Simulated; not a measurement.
Base system: Pt in the fcc (Cu type) structure (space group Fm-3m, No. 225; a = 3.972 Å; relaxed with 0.1 eV smearing). Axes: x, y, z lie along the cube axes.

Computed with PBE/PAW, no spin-orbit coupling, earlier PAW set.

For the base:

The pressure is 0.0 GPa.

Now apply this change: uniaxial strain ε_zz = +4.75 %, all other strain components held at zero; the atoms relax in the strained cell.

Task: What does the calculation give for the energy relative to the base after the change?

Result: The energy grows by 31 meV/atom.

Task: What does the calculation give for the pressure after the change?

Result: The pressure (mean of the normal stresses, compression positive) goes from zero to -9.9 GPa.

Whether these cells are dynamically stable was not tested. All final runs are without spin polarisation. Pt lies near a magnetic instability that expansion can trigger; it was not tested.
